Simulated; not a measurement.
## Si on the 1x1 (0001) surface of hcp Ti, one in a 2x2 cell, started at the site 'hollow Ti-Ti-Ti'

Level of theory: PBE (plane waves to 420 eV, PAW).

Slab: 17 atoms, 6.8 Å thick at the start under the adsorbate (thin: gaps and levels are the slab's own); k 6x6x1, smearing 0.1 eV, dipole-corrected; 8 atoms held, the rest relaxed; start symmetry kept, larger cells not searched; no spin, no spin-orbit, no U, no dispersion correction. At the end it is bonded to 3 Ti. In PBE this state lies 0.23 eV over the lowest of the starts that converged ('hollow Ti-Ti-Ti over Ti at depth 2.2 Å').

* **adsorption energy against bulk silicon, per atom (not a free atom)**: -0.32 eV
* **work function of the top face**: 4.96 eV
* **change of the work function**: 0.56 eV
* **change of the step from the bottom to the top vacuum level, against the clean slab**: 0.58 eV
* **energy released by relaxation**: 0.45 eV
* **height of the binding atom over the mean of the host atoms within 0.3 Å of the top one**: 1.825 Å
* **nearest host atoms of the binding atom**: Ti at 2.52 Å, Ti at 2.52 Å, Ti at 2.52 Å
* **largest move of a host atom**: 0.22 Å
* **cost**: around 3 core-minutes (rough)

A negative adsorption energy means that the adsorbate is more stable on the surface than in its reference.
